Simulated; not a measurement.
# A constructed model of the (0001) surface of hcp Hf, a layer of Ru in place of the second plane (bottom of the slab: a bare face, its two planes held)

Method: PBE (plane waves to 420 eV, PAW).

Model: 6-atom slab, 12.3 Å thick at the start, 13x13x1 mesh, Fermi-Dirac 0.1 eV, dipole correction, 2 atoms held, the rest relaxed; symmetry of the start imposed; no spin, no spin-orbit, no U. It is one candidate, not shown to be the stable structure of the face.

```
Property                                               Value
-----------------------------  -----------------------------
work function of the top face                        4.01 eV
energy released by relaxation                        0.91 eV
cost                           around 6 core-minutes (rough)
```
